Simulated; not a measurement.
Step 8 of a relaxation of a melt-quenched model of amorphous B36O54. It is a model cell: composition and starting density were chosen by hand, and all elements were melted together.

```xyz
90
Lattice="10.2618 0.0000 0.0000 0.0000 10.2618 0.0000 0.0000 0.0000 10.2618" Properties=species:S:1:pos:R:3 pbc="T T T"
B      5.3472     4.9502     8.3872
B      9.8552     7.1768     3.3027
B      8.9239     2.9763     8.8654
B      7.7081     3.3526     4.5044
B      5.8483     8.2271     3.1978
B      5.2020     9.1219     9.2697
B      9.2429     9.2845     6.3028
B      0.7604     8.8772     2.1226
B      2.6377     7.8155     6.2890
B      0.1250     5.5243     1.5378
B      1.8449     8.6500     8.3349
B      1.5978     0.6533     0.9751
B      5.5040     3.0948    10.0098
B      0.3362     7.3793     5.5150
B      5.8383     4.8209     1.6191
B      1.3835     1.9092     3.9286
B      9.3011     3.6121     6.4619
B      5.8512     5.1175     4.1786
B      5.9698     6.2823     6.2134
B      7.2798     8.1933     5.2653
B      2.7203     3.1029     5.6660
B     10.1498     3.3433     2.4697
B      4.1145     6.8092     9.4646
B      3.1961     1.0097     2.7481
B      7.5595     9.0747    10.1283
B      1.3490     4.3511     7.2494
B      8.2714     1.0114     0.2616
B      4.1981     1.1194     9.3193
B      2.1363     7.8199     0.3919
B      1.7898     1.6347     8.9574
B      6.6902     7.1351     1.0834
B      4.3530     9.2872     4.9810
B      7.9611     2.2967     2.4028
B      0.4033     4.7978     9.4964
B      4.3074     1.4671     4.6401
B      0.6064     0.4810     7.4240
O     10.0189     8.1541     6.4933
O      6.4571     9.6027     9.5017
O      2.4429     7.6166     7.6562
O      9.6776     3.8630     9.5825
O      2.2046     0.8122     3.7241
O      6.5790     5.7714     0.9534
O      4.5458     0.3360     5.3860
O      8.5988     9.9428    10.2994
O      4.2922     5.5216     9.0567
O      5.4031     5.0058     2.9048
O      5.0127     7.7772     9.0830
O      3.9625     2.6313     5.3128
O      3.2083     7.0187     0.2041
O      0.4456     5.7517     0.2245
O      1.5670     2.7040     5.0172
O      1.3881     4.7936     8.5424
O      1.5653     9.7994     7.6376
O      7.7536     1.2868     1.5175
O      9.8261     6.7014     4.5819
O      0.6716     4.4180     2.1780
O      1.5437     8.5742     9.6677
O     10.1657     8.5178     3.1290
O      5.8257     7.8612     1.8863
O      0.1802     4.3704     6.5335
O      6.9667     4.4827     4.6796
O      3.7473     8.4691     5.8911
O      8.8357     3.3359     2.1086
O      9.5809     6.4037     2.2063
O      9.6916     0.2477     6.7580
O      5.2459     5.9837     5.0604
O      8.8564     3.2286     5.2175
O      8.0760     9.2550     5.6144
O      5.5179     3.6412     1.0101
O      4.3927     1.4284     3.2355
O      8.3746     1.9200     9.5260
O      4.1640    10.0079     9.1378
O      2.9019     0.8653     1.4164
O      4.7446     8.8263     3.7496
O      6.9931     8.0161     3.9290
O      0.4270     2.1927     3.0086
O      8.6015     3.1451     7.5401
O      7.3247     2.3520     3.6063
O      1.6737     7.9462     1.6818
O      5.9279     5.5016     7.2988
O      2.5730     4.0124     6.6878
O      1.1514     1.3015    -0.1352
O      7.6159     7.7725     0.3095
O      0.9176     1.7480     7.8566
O      3.1258     1.8399     8.8282
O      0.7014    10.1334     1.6284
O      1.7075     7.3145     5.4031
O      6.7929     7.3917     6.2634
O      5.8191     3.7522     8.8456
O      5.2226     1.7561     9.9294
```

Computed with PBE-D3(BJ), scalar-relativistic without spin-orbit coupling (plane waves to 420 eV, PAW). Sampling: the zone centre alone; Fermi-Dirac width 0.02 eV; no spin polarisation.

### Question
List the forces that the calculation returns.

### Answer

```csv
atom,Fx,Fy,Fz
B1,-0.06,-0.01,0.07
B2,-0.01,0.07,-0.12
B3,-0.14,-0.01,-0.09
B4,-0.05,-0.15,-0.06
B5,-0.06,0.02,0.06
B6,0.10,-0.21,-0.08
B7,0.10,0.18,-0.05
B8,-0.02,0.03,-0.02
B9,-0.11,-0.12,0.02
B10,-0.07,0.10,0.09
B11,0.03,-0.07,-0.07
B12,0.02,-0.10,0.28
B13,0.07,0.24,0.01
B14,-0.04,-0.06,-0.01
B15,0.03,0.06,-0.01
B16,-0.08,0.16,0.08
B17,0.06,-0.06,0.01
B18,-0.01,0.05,0.05
B19,0.01,0.12,-0.19
B20,-0.05,-0.05,-0.02
B21,-0.12,0.03,0.02
B22,0.13,-0.15,0.11
B23,0.13,-0.02,-0.01
B24,0.08,-0.08,-0.24
B25,0.07,-0.06,0.10
B26,0.11,0.05,-0.14
B27,-0.01,0.05,0.13
B28,-0.01,0.07,0.06
B29,0.19,-0.06,0.22
B30,0.16,0.02,0.00
B31,0.04,-0.03,-0.05
B32,0.05,0.07,-0.14
B33,-0.12,-0.21,-0.11
B34,0.12,0.02,-0.15
B35,-0.02,0.02,0.09
B36,-0.32,0.07,-0.26
O37,0.07,-0.14,-0.01
O38,-0.11,0.00,-0.05
O39,-0.02,0.08,0.09
O40,0.10,0.05,0.07
O41,-0.05,-0.11,0.14
O42,0.02,-0.02,-0.05
O43,-0.04,0.02,-0.05
O44,-0.01,-0.18,-0.04
O45,-0.01,0.03,0.02
O46,-0.04,0.01,0.01
O47,0.05,0.07,0.03
O48,0.12,-0.10,-0.05
O49,-0.14,-0.03,-0.02
O50,-0.07,0.00,-0.08
O51,0.05,-0.03,-0.09
O52,-0.06,0.10,0.35
O53,0.10,-0.38,0.16
O54,0.00,-0.04,-0.03
O55,0.06,0.03,0.18
O56,0.00,0.01,-0.03
O57,-0.06,0.09,-0.27
O58,-0.06,-0.12,0.10
O59,-0.05,0.01,0.01
O60,-0.06,0.03,-0.03
O61,-0.02,0.00,0.05
O62,0.10,-0.01,-0.02
O63,0.11,0.20,-0.09
O64,0.08,0.01,0.03
O65,0.05,-0.05,0.08
O66,0.00,-0.07,-0.10
O67,-0.07,0.05,-0.07
O68,-0.03,0.03,0.00
O69,-0.02,-0.18,-0.09
O70,0.03,0.04,0.02
O71,0.02,0.01,-0.09
O72,-0.11,0.02,0.01
O73,0.05,0.03,0.12
O74,-0.01,0.05,0.09
O75,0.06,0.03,0.06
O76,-0.01,0.20,-0.10
O77,-0.06,-0.07,0.07
O78,-0.04,0.09,0.23
O79,0.03,-0.05,-0.06
O80,-0.01,-0.17,0.23
O81,0.01,-0.09,-0.07
O82,-0.01,0.20,-0.35
O83,0.05,0.11,-0.06
O84,0.09,0.29,0.20
O85,-0.30,-0.04,0.01
O86,0.05,0.11,-0.06
O87,-0.07,0.01,0.01
O88,0.08,0.12,-0.02
O89,0.02,-0.04,0.07
O90,-0.04,-0.14,-0.01
```
(forces in eV/Å)
